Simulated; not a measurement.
Base system: BP in the zinc blende structure (space group F-43m, No. 216; a = 4.548 Å). Axes: x, y, z lie along the cube axes.

Level of theory: PBE (PAW; 420 eV plane waves; no spin-orbit coupling).

Strains are applied to the cell and any free atomic positions relax.

One change was made to it. Results:

```tsv
quantity	base	after
shortest interatomic distance	1.969 Å	1.957 Å
band gap	1.25 eV	1.04 eV
pressure (mean of the normal stresses, compression positive)	0.01 GPa	0.10 GPa
valence-band top at Γ (three highest levels, from the VBM)	0.00, 0.00, 0.00 eV	0.00, -0.13, -0.24 eV
```

**Question.** What was done to the base?
(A) tensor shear ε_xy = +2.00 %
(B) tensor shear ε_xy = +0.86 %
(C) tensor shear ε_xy = +1.14 %
(D) tensor shear ε_xy = +1.43 %

**Answer.** D, tensor shear ε_xy = +1.43 %. For comparison, the band gap in the other runs: tensor shear ε_xy = +1.14 % gives 1.10 eV; tensor shear ε_xy = +2.00 % gives 0.89 eV; tensor shear ε_xy = +0.86 % gives 1.15 eV.

Whether these cells are dynamically stable was not tested.
